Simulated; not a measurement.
# HfO2: pressure series

Start from HfO$_{2}$ (space group P4_2/nmc, No. 137).

```xyz
6
Lattice="3.6048 0.0000 0.0000 0.0000 3.6048 0.0000 0.0000 0.0000 5.2650" Properties=species:S:1:pos:R:3 pbc="T T T"
Hf     0.0000     0.0000     0.0000
Hf     1.8024     1.8024     2.6325
O      0.0000     1.8024     1.0174
O      0.0000     1.8024     3.6499
O      1.8024     0.0000     1.6151
O      1.8024     0.0000     4.2476
```

Cell and atoms are relaxed at each pressure.

All numbers come from PBE (plane waves to 420 eV, PAW, scalar-relativistic without spin-orbit coupling), earlier PAW set.

Notes on the quantities. enthalpy: H = E + PV relative to the base's energy.

```tsv
case	density	gap character	enthalpy
base	10.22 g/cm³	indirect, Z → Γ	–
pressure −2 GPa	10.09 g/cm³	indirect, Z → Γ	-0.14 eV/atom
pressure −1 GPa	10.16 g/cm³	indirect, Z → Γ	-0.07 eV/atom
pressure 3 GPa	10.39 g/cm³	indirect, Z → Γ	+0.21 eV/atom
pressure 7 GPa	10.60 g/cm³	indirect, A → Γ	+0.49 eV/atom
pressure 15 GPa	10.98 g/cm³	indirect, A → Γ	+1.03 eV/atom
pressure 30 GPa	11.57 g/cm³	indirect, A → Γ	+1.99 eV/atom
pressure 50 GPa	12.23 g/cm³	indirect, M → Γ	+3.22 eV/atom
pressure 75 GPa	12.89 g/cm³	–	+4.66 eV/atom
pressure 100 GPa	13.47 g/cm³	–	+6.04 eV/atom
```

With Hf present, leaving out spin-orbit coupling can change the band edges. Load acts through the strain it causes; cell and atoms are relaxed under it. Stability against distortions was not tested. Competing high-pressure phases were not computed. Along this pressure series the oxygen atoms move steadily towards their positions in cubic fluorite, and between 50 GPa and 75 GPa the tetragonal distortion vanishes; the cells at 75 GPa and 100 GPa are cubic fluorite (Fm-3m). This is not the structure that HfO2 has at room temperature and ambient pressure. Labels are those of the standard path for the cell's own space group.

The program is a code for electronic structure.
